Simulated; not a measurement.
Consider a periodic stack without vacuum, rock-salt BaO (1 1 1) on germanium (1 1 1) (film strained to the substrate, faces as cut): substrate slab Ge8, film Ba4O4, surface cells [[1, -1], [0, 1]] and [[0, -1], [1, 0]], film strained by +3.3 and +3.3 %, faces Ge/Ge and O/Ba as cut (like faces can put a slab off its formula). Its start:

```
BaGe2O
1.0
    4.07293     0.00000     0.02603
   -2.03647     3.52727    -0.01859
    0.17487    -0.61373    26.59634
Ge Ba O
8 4 4
Direct
  0.87333   0.35210   0.05779
  0.45776   0.57807   0.11099
  0.75224   0.20844   0.15815
  0.62889   0.20428   0.25201
  0.96013   0.87248   0.28370
  0.97677   0.81483   0.37583
  0.31086   0.48335   0.40977
  0.31665   0.99577   0.49048
  0.66456   0.62849   0.60624
  0.34000   0.97283   0.72437
  0.00803   0.33738   0.84240
  0.66211   0.70904   0.96165
  0.32977   0.95506   0.55789
  0.00254   0.29989   0.67125
  0.67333   0.65453   0.78979
  0.33804   0.02203   0.90865
```

The start was prepared with a machine-learned potential, and the result is one local minimum, with the in-plane cell held and forces under 0.04 eV/Å; the thin germanium slab, cut to leave weakly bound outer atoms, rearranges and doesn't keep the diamond stacking throughout.

Method: PBE (plane waves to 420 eV, PAW). Spin–orbit coupling is left out; the runs are not spin-polarised; PBE gaps are too small against experiment. Its k-point mesh 7×7×1, Fermi–Dirac width 0.05 eV.

Q: Predict the relaxed interface.

A: 
```
Item                                                                                                              Result
--------------------------------------------------------------------------------  --------------------------------------
interface area                                                                                                   14.4 Å²
period                                                                                                           25.54 Å
gaps between the outermost planes at the two interfaces                                                  1.87 and 2.55 Å
Ba–Ge contacts across the interfaces within 1.22 times the sum of covalent radii                          7, mean 3.64 Å
Ge–O contacts across the interfaces within 1.22 times the sum of covalent radii                           1, mean 1.87 Å
two interfaces                                                                    unlike, so that offsets are their mean
```
